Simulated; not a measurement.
```yaml
crystal:
  lattice:
    - [4.07765, 0.00000, 0.00000]
    - [0.00000, 5.75065, 0.00000]
    - [0.00000, 0.00000, 32.22716]
  atoms:
    - { symbol: Mg, position: [0.00000, 0.02266, 0.00071] }
    - { symbol: S, position: [0.50000, 0.26678, 0.99975] }
    - { symbol: Mg, position: [0.50000, 0.52505, 0.06129] }
    - { symbol: S, position: [0.00000, 0.77022, 0.06267] }
    - { symbol: Mg, position: [0.00000, 0.02505, 0.12453] }
    - { symbol: S, position: [0.50000, 0.27022, 0.12316] }
    - { symbol: Mg, position: [0.50000, 0.52266, 0.18511] }
    - { symbol: S, position: [0.00000, 0.76678, 0.18608] }
    - { symbol: Zn, position: [0.00000, 0.99387, 0.24748] }
    - { symbol: Se, position: [0.50000, 0.24291, 0.24845] }
    - { symbol: Zn, position: [0.50000, 0.49288, 0.31108] }
    - { symbol: Se, position: [0.00000, 0.74240, 0.31035] }
    - { symbol: Zn, position: [0.00000, 0.99342, 0.37320] }
    - { symbol: Se, position: [0.50000, 0.24204, 0.37365] }
    - { symbol: Zn, position: [0.50000, 0.49371, 0.43626] }
    - { symbol: Se, position: [0.00000, 0.74236, 0.43601] }
    - { symbol: Zn, position: [0.00000, 0.99357, 0.49878] }
    - { symbol: Se, position: [0.50000, 0.24222, 0.49891] }
    - { symbol: Zn, position: [0.50000, 0.49362, 0.56161] }
    - { symbol: Se, position: [0.00000, 0.74227, 0.56151] }
    - { symbol: Zn, position: [0.00000, 0.99362, 0.62422] }
    - { symbol: Se, position: [0.50000, 0.24227, 0.62432] }
    - { symbol: Zn, position: [0.50000, 0.49357, 0.68705] }
    - { symbol: Se, position: [0.00000, 0.74222, 0.68691] }
    - { symbol: Zn, position: [0.00000, 0.99371, 0.74956] }
    - { symbol: Se, position: [0.50000, 0.24236, 0.74981] }
    - { symbol: Zn, position: [0.50000, 0.49342, 0.81262] }
    - { symbol: Se, position: [0.00000, 0.74204, 0.81217] }
    - { symbol: Zn, position: [0.00000, 0.99288, 0.87475] }
    - { symbol: Se, position: [0.50000, 0.24240, 0.87548] }
    - { symbol: Zn, position: [0.50000, 0.49387, 0.93834] }
    - { symbol: Se, position: [0.00000, 0.74291, 0.93738] }
```

Methods: PBE (plane waves to 420 eV, PAW); HSE06 (plane waves to 420 eV, PAW). Geometries and values that name no level are of the first. Scalar-relativistic, without spin–orbit coupling; PBE gaps are too small against experiment. Its k-point mesh 6×4×1, Fermi–Dirac width 0.01 eV. HSE06 ran on meshes of its own (5×4×5); its edges and gaps are taken over the mesh and over extra points off it, mostly where PBE has its edges.

Problem. This cell holds two materials in layers. Name them, and give its PBE gap and the valence-band offset between them.

Solution. A (110) superlattice of 4 layers of MgS and 12 of ZnSe (both in the zinc blende type), in-plane lattice that of Ge; the cell holds Mg4S4Zn12Se12 (MgS held in this type, which need not be the stable form); the substrate's cell, relaxed on its own mesh, departs from cubic by 0.3 %. Offsets are the edge of ZnSe less that of MgS.
```
Item                                                                                               Value
-----------------------------------------------------------------------  -------------------------------
strain of bulk MgS held on this lattice, in plane and along the normal   +1.20 and +0.92 %, then -0.86 %
strain of bulk ZnSe held on this lattice, in plane and along the normal  +0.59 and +0.31 %, then -0.29 %
PBE gap of the superlattice over the mesh and listed points off it                               1.33 eV
valence offset, ZnSe less MgS (PBE)                                                             +1.19 eV
valence offset, ZnSe less MgS (HSE06 edges on the PBE line-up)                                  +1.29 eV
```
